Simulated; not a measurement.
The parent structure is HgS in the zinc blende structure (space group F-43m, No. 216; a = 5.876 Å). Axes: x, y, z lie along the cube axes.

The values are results of PBEsol (PAW, scalar-relativistic without spin-orbit coupling), not measurements.

Before the change:

Band gap: zero

Perturbation: biaxial strain +2.07 %, plane normal [001], relaxed out of plane (Cartesian); in-plane vectors clamped, the third vector and the atoms free.

Task: Predict the new band gap.

Result: The band gap stays under 0.05 eV and so counts as zero here.

Task: What does the calculation give for the energy relative to the base after the change?

Result: The energy increases by 2.7 meV/atom.

With Hg present, leaving out spin-orbit coupling can change the band edges. No phonon test of stability was made. The final runs are not spin-polarised. Gaps under 0.05 eV, about the width of the smearing, are given as zero. A zero or small gap of HgS can be the functional's error rather than a property of the material.
